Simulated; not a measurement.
```
CELL_PARAMETERS angstrom
      3.51016     0.00000     0.00000
     -1.75508     3.03989     0.00000
      0.00000     0.00000    29.36000
ATOMIC_POSITIONS crystal
  Te 0.66667 0.33333 0.30427
  W  0.33333 0.66667 0.36636
  Te 0.66667 0.33333 0.42843
  S  0.33333 0.66667 0.53566
  Ga 0.00000 0.00000 0.57413
  Ga 0.00000 0.00000 0.65747
  S  0.33333 0.66667 0.69600
```

Values marked by level come from PBE+D3(BJ) (plane waves to 420 eV, PAW); PBE+D3(BJ) with spin-orbit coupling (plane waves to 420 eV, PAW); HSE06 (plane waves to 420 eV, PAW). Geometries and values that name no level are of the first. Values not marked SOC have no spin–orbit coupling. Its k-point mesh 9×9×1, Fermi–Dirac width 0.01 eV. HSE06 ran on meshes of its own (9×9×1); its edges and gaps are taken over the mesh and over extra points off it, mostly where PBE has its edges. A dipole correction is on.

Problem. Name the layers and their stacking, and give its binding, gap and band alignment.

Solution. GaS (1×1) on WTe2 (1×1), started at parallel, shifted by (2/3,1/3) (WTe2 trigonal-prismatic (1H), a metastable form; with Te of the lower layer towards S of the upper; facing atoms over hollows or bridges; layers strained to one cell).
The step of the vacuum level across the stack (top less bottom) is +0.09 eV, the in-plane strain of GaS against the same sheet relaxed alone comes out as -2.3 % and the interaction energy of the frozen layers is -26.6 meV/Å². The interaction energy without the D3 term at this geometry comes out as +5.7 meV/Å². The PBE gap over the mesh and listed points off it comes out as 0.99 eV, indirect (lowest direct gap 1.08 eV) and the valence and conduction edges under the vacuum level of the lower face is 4.66 and 3.67 eV. The HSE06 gap at the same geometry is 1.37 eV. The PBE+SOC gap at the same geometry is 0.73 eV. The valence and conduction offsets, upper less lower, from the shift of the potential inside the sheets comes out as -1.68 and -0.15 eV and the pair of offsets from the separate layers' vacuum levels is -1.75 and -0.22 eV. The alignment of the rigid sheets, which mixing between the layers can blur comes out as type II (staggered).
